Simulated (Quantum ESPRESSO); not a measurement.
# Quantum ESPRESSO run on SnF3 (P-1, 16 atoms in the cell): self-consistent single point

Computed with PBEsol, GBRV 1.5 ultrasoft (PBESOL) pseudopotentials (plane waves; Quantum ESPRESSO).

Input:

```fortran
&CONTROL
 calculation = 'scf'
 prefix = 'pwscf'
 outdir = './work'
 pseudo_dir = './'
 tprnfor = .true.
 tstress = .true.
/
&SYSTEM
 ibrav = 0
 nat = 16
 ntyp = 2
 ecutwfc = 40
 ecutrho = 200
 occupations = 'smearing'
 smearing = 'fermi-dirac'
 degauss = 0.0036749
/
&ELECTRONS
 conv_thr = 1.0d-10
/
ATOMIC_SPECIES
Sn   118.7100  sn_pbesol_v1.4.uspp.F.UPF
F     18.9984  f_pbesol_v1.4.uspp.F.UPF
CELL_PARAMETERS {bohr}
   7.922204346     0.000000000     0.000000000
   1.040146833    14.140790355     0.000000000
   1.027850385     0.157385840    17.528899221
ATOMIC_POSITIONS {bohr}
Sn    7.762312884   10.607813004   14.610688079
Sn    2.227888680    3.690363191    2.918211142
Sn    1.375293341   10.266519761    5.357357469
Sn    8.614908223    4.031656435   12.171541752
F     1.807720091    5.035529843    6.362113972
F     8.182481473    9.262646352   11.166785249
F     6.949597855   11.346300565    0.662942969
F     3.040603709    2.951875630   16.865956252
F     3.834023926   10.756977164   14.561081294
F     6.156177638    3.541199031    2.967817927
F     2.327293608    0.133862199    4.089141610
F     7.662907956   14.164313997   13.439757611
F     5.015589733    4.346255163   10.561337070
F     4.974611831    9.951921032    6.967562151
F     2.547702481    7.391224646    2.076122824
F     7.442499083    6.906951549   15.452776397
K_POINTS {automatic}
6 3 3  1 1 1
```

Output, abridged:

```
     Message from routine setup:
     using ibrav=0 with symmetry is DISCOURAGED, use correct ibrav instead
     G-vector sticks info
     --------------------
     sticks:   dense  smooth     PW     G-vecs:    dense   smooth      PW
     Sum        1777    1421    413                93809    67061   10351

     bravais-lattice index     =            0
     lattice parameter (alat)  =       7.9222  a.u.
     unit-cell volume          =    1963.6965 (a.u.)^3
     number of atoms/cell      =           16
     number of atomic types    =            2
     number of electrons       =       140.00
     number of Kohn-Sham states=           84
     kinetic-energy cutoff     =      40.0000  Ry
     charge density cutoff     =     200.0000  Ry
     scf convergence threshold =      1.0E-10
     mixing beta               =       0.7000
     number of iterations used =            8  plain     mixing
     Exchange-correlation= SLA  PW   PSX  PSC
                           (   1   4  10   8   0   0   0)

     crystal axes: (cart. coord. in units of alat)
               a(1) = (   1.000000   0.000000   0.000000 )
               a(2) = (   0.131295   1.784957   0.000000 )
               a(3) = (   0.129743   0.019866   2.212629 )

     reciprocal axes: (cart. coord. in units 2 pi/alat)
               b(1) = (  1.000000 -0.073556 -0.057977 )
               b(2) = (  0.000000  0.560238 -0.005030 )
               b(3) = (  0.000000  0.000000  0.451951 )

     ./sn_pbesol_v1.4.uspp.F.UPF
     Pseudo is Ultrasoft + core correction, Zval = 14.0
     Using radial grid of  891 points,  6 beta functions with:
     Q(r) pseudized with  8 coefficients,  rinner =    1.350   1.350   1.350
                                                       1.350   1.350

     ./f_pbesol_v1.4.uspp.F.UPF
     Pseudo is Ultrasoft, Zval =  7.0
     Using radial grid of  799 points,  4 beta functions with:
   [... lines left out ...]
         9        F      tau(   9) = (   0.4839592   1.3578263   1.8380088  )
        10        F      tau(  10) = (   0.7770789   0.4469967   0.3746202  )
        11        F      tau(  11) = (   0.2937684   0.0168971   0.5161621  )
        12        F      tau(  12) = (   0.9672697   1.7879259   1.6964669  )
        13        F      tau(  13) = (   0.6331053   0.5486169   1.3331311  )
        14        F      tau(  14) = (   0.6279328   1.2562061   0.8794979  )
        15        F      tau(  15) = (   0.3215901   0.9329758   0.2620638  )
        16        F      tau(  16) = (   0.9394480   0.8718472   1.9505652  )

     number of k points=    27  Fermi-Dirac smearing, width (Ry)=  0.0037
                       cart. coord. in units 2pi/alat
        k(    1) = (   0.0833333   0.0872432   0.0696554), wk =   0.0740741
        k(    2) = (   0.0833333   0.0872432  -0.2316453), wk =   0.0740741
        k(    3) = (   0.0833333   0.0872432  -0.0809950), wk =   0.0740741
   [... 24 lines left out ...]

     Dense  grid:    93809 G-vectors     FFT dimensions: (  36,  64,  80)

     Smooth grid:    67061 G-vectors     FFT dimensions: (  32,  60,  72)

     Initial potential from superposition of free atoms

     starting charge     135.9998, renormalised to     140.0000
     Self-consistent Calculation

     iteration #  1     ecut=    40.00 Ry     beta= 0.70
     Davidson diagonalization with overlap
     ethr =  1.00E-02,  avg # of iterations =  4.5

     total energy              =   -1217.92369754 Ry
     estimated scf accuracy    <       1.60713604 Ry

     iteration #  2     ecut=    40.00 Ry     beta= 0.70
     Davidson diagonalization with overlap
     ethr =  1.15E-03,  avg # of iterations =  2.6

     total energy              =   -1218.28861139 Ry
     estimated scf accuracy    <       1.09907037 Ry

     iteration #  3     ecut=    40.00 Ry     beta= 0.70
     Davidson diagonalization with overlap
     ethr =  7.85E-04,  avg # of iterations =  2.0

     total energy              =   -1218.55950465 Ry
     estimated scf accuracy    <       0.18911372 Ry

   [... 9 blocks of this kind left out ...]

     iteration # 13     ecut=    40.00 Ry     beta= 0.70
     Davidson diagonalization with overlap
     ethr =  7.80E-13,  avg # of iterations =  2.7

     total energy              =   -1218.59928262 Ry
     estimated scf accuracy    <          3.7E-10 Ry

     iteration # 14     ecut=    40.00 Ry     beta= 0.70
     Davidson diagonalization with overlap
     ethr =  2.64E-13,  avg # of iterations =  2.0
     End of self-consistent calculation

          k = 0.0833 0.0872 0.0697 (  8363 PWs)   bands (ev):

   -21.2679 -21.2650 -20.8757 -20.8561 -20.5492 -20.4730 -20.0584 -20.0298
   -19.6792 -19.6528 -19.0645 -19.0573 -18.6588 -18.6574 -18.5919 -18.5905
   -18.5128 -18.5092 -17.6546 -17.6539 -17.5525 -17.5495 -17.5014 -17.4972
   -17.4622 -17.4507 -17.4397 -17.4295 -17.2240 -17.1772 -16.9978 -16.9857
    -5.1475  -5.0359  -4.0980  -3.9942  -3.4593  -3.3601  -2.9407  -2.7727
    -2.7395  -2.4582  -1.6769  -1.6017  -1.5793  -1.5257  -1.4886  -1.3588
    -1.3162  -1.2359  -1.0736  -0.9904  -0.9506  -0.9051  -0.8377  -0.7890
    -0.6972  -0.5246  -0.4865  -0.4536  -0.3878  -0.3531  -0.2951  -0.2769
    -0.1866  -0.1174   0.1570   0.1732   1.0323   1.4876   4.6731   4.8913
     6.7353   7.0684   7.1621   7.3806   9.7333   9.7938  10.3490  10.6819
    10.7343  11.0947  11.7395  11.8493

          k = 0.0833 0.0872-0.2316 (  8377 PWs)   bands (ev):

   -21.2680 -21.2650 -20.8755 -20.8562 -20.5451 -20.4766 -20.0583 -20.0299
   -19.6748 -19.6603 -19.0632 -19.0568 -18.6588 -18.6574 -18.5919 -18.5905
   -18.5127 -18.5094 -17.6549 -17.6535 -17.5499 -17.5462 -17.5010 -17.4980
   -17.4613 -17.4503 -17.4393 -17.4309 -17.2193 -17.1891 -16.9979 -16.9837
    -5.1297  -5.0499  -4.0796  -4.0240  -3.4483  -3.3753  -2.9683  -2.8537
    -2.6623  -2.3939  -1.7129  -1.6504  -1.5600  -1.4874  -1.4399  -1.3383
    -1.3104  -1.2703  -1.0802  -1.0209  -0.9713  -0.9009  -0.8159  -0.8001
    -0.6796  -0.5462  -0.4780  -0.4280  -0.3846  -0.3644  -0.3171  -0.2679
    -0.2285  -0.0749   0.1523   0.1656   1.1987   1.3613   4.4594   4.9175
     6.8473   7.0503   7.2556   7.5217   9.6537   9.8195  10.2087  10.4392
    11.0305  11.3388  11.4639  11.8061

   [... 25 blocks of this kind left out ...]

     the Fermi energy is     3.5233 ev

!    total energy              =   -1218.59928262 Ry
     estimated scf accuracy    <          2.3E-11 Ry
     smearing contrib. (-TS)   =      -0.00000000 Ry
     internal energy E=F+TS    =   -1218.59928262 Ry

     The total energy is F=E-TS. E is the sum of the following terms:
   [... lines left out ...]
     atom    4 type  1   force =    -0.00813236    0.00627704    0.00009073
     atom    5 type  2   force =    -0.00079066   -0.00096907   -0.01162435
     atom    6 type  2   force =     0.00079066    0.00096907    0.01162435
     atom    7 type  2   force =    -0.00230360   -0.00435398   -0.01747522
     atom    8 type  2   force =     0.00230360    0.00435398    0.01747522
     atom    9 type  2   force =     0.00154218   -0.00274158    0.00071443
     atom   10 type  2   force =    -0.00154218    0.00274158   -0.00071443
     atom   11 type  2   force =    -0.00558338    0.01130047   -0.00058999
     atom   12 type  2   force =     0.00558338   -0.01130047    0.00058999
     atom   13 type  2   force =     0.00808844    0.00067393    0.00784307
     atom   14 type  2   force =    -0.00808844   -0.00067393   -0.00784307
     atom   15 type  2   force =    -0.00511386   -0.01184771    0.00676294
     atom   16 type  2   force =     0.00511386    0.01184771   -0.00676294

     Total force =     0.048180     Total SCF correction =     0.000013

          total   stress  (Ry/bohr**3)                   (kbar)     P=      -30.30
  -0.00020793  -0.00000901   0.00001159          -30.59       -1.32        1.71
  -0.00000901  -0.00019185  -0.00001025           -1.32      -28.22       -1.51
   0.00001159  -0.00001025  -0.00021813            1.71       -1.51      -32.09

   JOB DONE.
```

The run converged in 14 iterations.

The starting cell comes from a database of computed structures (which also holds hypothetical and non-ambient phases and stackings), without a prior relaxation at this level. With a pressure of about -3 GPa the cell is away from its equilibrium volume at this level.

Cost on one core of a shared machine: roughly 10 min.
